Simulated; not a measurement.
Consider BeSe in the zinc blende structure (space group F-43m, No. 216; a = 5.1776 Å). Axes: x, y, z lie along the cube axes.

All numbers come from PBE, PAW, 420 eV (scalar-relativistic without spin-orbit coupling).

Base values:

- Band gap: 2.67 eV
- Electron mass: 0.90 mₑ along k, 0.27 mₑ across (at X)
- Pressure: 0.01 GPa

The change: tensile biaxial strain of 2.00 % in the plane normal to [001], as in epitaxy on a mismatched substrate; the out-of-plane cell vector and the atoms relax.

**Question.** Estimate the effect on the band gap.

**Answer.** The band gap drops by 0.21 eV (2.67 eV → 2.46 eV).

**Question.** Estimate the effect on the out-of-plane strain.

**Answer.** The out-of-plane strain is -1.56 %.

**Question.** What happens to the electron mass?

**Answer.** The electron mass becomes 0.87 mₑ along k, 0.29 mₑ across (at X) (base: 0.90 mₑ along k, 0.27 mₑ across (at X)).

**Question.** What happens to the pressure?

**Answer.** The pressure (mean of the normal stresses, compression positive) falls by 1.73 GPa to -1.72 GPa.

Effective masses come from finite differences of ±0.01 Å⁻¹. Along k means along the line from Γ to the band edge. Gaps are Kohn–Sham eigenvalue differences; semilocal functionals usually give less than the measured gap. Stability against distortions was not tested.
